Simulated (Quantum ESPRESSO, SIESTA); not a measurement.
A Quantum ESPRESSO input for a self-consistent single point of Li (P6_3/mmc, 4 atoms in the cell) (DFT, LDA (PZ), plane waves, GBRV 1.5 ultrasoft (LDA) pseudopotentials):

```fortran
&CONTROL
 calculation = 'scf'
 prefix = 'scf'
 outdir = './work'
 pseudo_dir = './'
 tprnfor = .true.
 tstress = .true.
/
&SYSTEM
 ibrav = 0
 nat = 4
 ntyp = 1
 ecutwfc = 40
 ecutrho = 200
 occupations = 'smearing'
 smearing = 'fermi-dirac'
 degauss = 0.0073499
/
&ELECTRONS
 conv_thr = 1.0d-8
/
ATOMIC_SPECIES
Li     6.9400  li_lda_v1.4.uspp.F.UPF
ATOMIC_POSITIONS {crystal}
Li    0.000000000    0.000000000    0.000000000
Li    0.000000000    0.000000000    0.500000000
Li    0.333333333    0.666666667    0.250000000
Li    0.666666667    0.333333333    0.750000000
K_POINTS {automatic}
16 16 5  0 0 0
CELL_PARAMETERS {bohr}
   5.831647855     0.000000000     0.000000000
  -2.915823928     5.050355189     0.000000000
   0.000000000     0.000000000    19.634039006
```

**Question.** Translate this input to SIESTA.

**Answer.** One input that does it (others would too):

```
# files in the folder: Li.psml (PseudoDojo LDA standard)
SystemName  Li
SystemLabel Li

NumberOfAtoms                4
NumberOfSpecies              1
%block ChemicalSpeciesLabel
  1 3 Li
%endblock ChemicalSpeciesLabel
LatticeConstant              1.0 Ang
%block LatticeVectors
     3.085975000    0.000000000    0.000000000
    -1.542987000    2.672533000    0.000000000
     0.000000000    0.000000000   10.389886000
%endblock LatticeVectors
AtomicCoordinatesFormat      Fractional
%block AtomicCoordinatesAndAtomicSpecies
     0.000000000    0.000000000    0.000000000  1
     0.000000000    0.000000000    0.500000000  1
     0.333333000    0.666667000    0.250000000  1
     0.666667000    0.333333000    0.750000000  1
%endblock AtomicCoordinatesAndAtomicSpecies

XC.functional                LDA
XC.authors                   PW92
PAO.BasisSize                DZP
PAO.EnergyShift              0.01 Ry
PAO.Polarization.NonPerturbative true
MeshCutoff                   400 Ry
%block kgrid.MonkhorstPack
   16   0   0  0.0
    0  16   0  0.0
    0   0   5  0.0
%endblock kgrid.MonkhorstPack
OccupationFunction           FD
ElectronicTemperature        1160.45 K

MaxSCFIterations             150
SCF.Mixer.Method             Broyden
SCF.Mixer.Weight             0.25
SCF.Mixer.History            8
SCF.DM.Tolerance             1.0E-04
Diag.ParallelOverK           true
WriteForces                  true
```

Basis, cutoffs, solver keys and any potentials are the target program's own. This input uses DFT, LDA PW92, numerical atomic orbitals DZP, PseudoDojo LDA standard norm-conserving potentials (rewritten from UPF to PSML). LDA parametrisations can differ slightly between programs. Both were run: pressure -1.49 GPa in Quantum ESPRESSO and -1.31 in SIESTA.

On SIESTA: the starting cell comes from a database of computed structures (which also holds hypothetical and non-ambient phases and stackings), without a prior relaxation at this level. Its lattice was rescaled by a random factor within 2.5 % of one. Values carry the incompleteness of an atom-centred basis.

On Quantum ESPRESSO: the starting cell comes from a database of computed structures (which also holds hypothetical and non-ambient phases and stackings), without a prior relaxation at this level. Its lattice was rescaled by a random factor within 2.5 % of one.
